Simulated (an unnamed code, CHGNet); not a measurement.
For PbI2 (R-3m, No. 166, 6 atoms in the primitive cell; a and c are those of the hexagonal cell, three times as large; start COD 9009143), the machine-learned potential CHGNet 0.3.0 (trained on PBE and PBE+U data) gives:

| Quantity | Value |
|---|---|
| equilibrium lattice constant a | 4.648 Å |
| lattice parameter c | 47.589 Å |

**Question.** What does r²SCAN+rVV10 in the unnamed code (plane waves, PAW) give for the same quantities?

**Answer.** 
- lattice constant a: 4.559 Å (decreases by 1.9 %)
- lattice parameter c: 42.413 Å (decreases by 11 %)

Changes are worked out from the printed values.

Unless a cell is named, each level is at its own relaxed cell (CHGNet 0.3.0 49.47, r²SCAN+rVV10 42.42 Å³/atom).

Levels without +SOC leave out spin–orbit coupling, which shifts energies and cells of such heavy elements.

Caveats: the long c comes from wider gaps between the layers, whose stacking is unchanged, as is expected of a potential trained on PBE data, which lack van der Waals attraction (CHGNet 0.3.0); the relaxation could not lower the start's symmetry, so the cell can be a saddle point above a distorted one (CHGNet 0.3.0). The unnamed code's density-functional and Hartree–Fock values are scalar-relativistic unless marked +SOC, with PAW data made under PBE.

The unnamed code is a first-principles code.
